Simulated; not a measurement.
The starting structures come from a database of crystals and need not be the phases stable at ambient conditions.

By PBEsol, the system below comes out a metal.

**Open channels of AlAu (Pm-3m, CsCl type, 2 atoms a cell, 16.8 Å³ an atom, -5 GPa at this level) against energy**

Method: PBEsol (plane waves, PAW).

Direction: normal of (001); mesh across the current 28×28; rigid bands, no spin-orbit coupling.

| E − E_F (eV) | G/A (10¹⁵ S/m²) |
|---|---|
| -1.4 | 0.80 |
| -1.2 | [?] |
| -1.0 | 0.81 |
| -0.8 | 0.80 |
| -0.6 | [?] |
| -0.4 | 0.82 |
| -0.2 | 0.86 |
| 0.0 | 0.95 |
| 0.2 | [?] |
| 0.4 | 1.2 |
| 0.6 | 1.3 |
| 0.8 | 1.3 |
| 1.0 | 1.4 |
| 1.2 | 1.3 |
| 1.4 | 1.3 |

Some entries are withheld; supply them.


- -1.2, G/A (10¹⁵ S/m²): 0.78
- -0.6, G/A (10¹⁵ S/m²): 0.78
- 0.2, G/A (10¹⁵ S/m²): 1.1
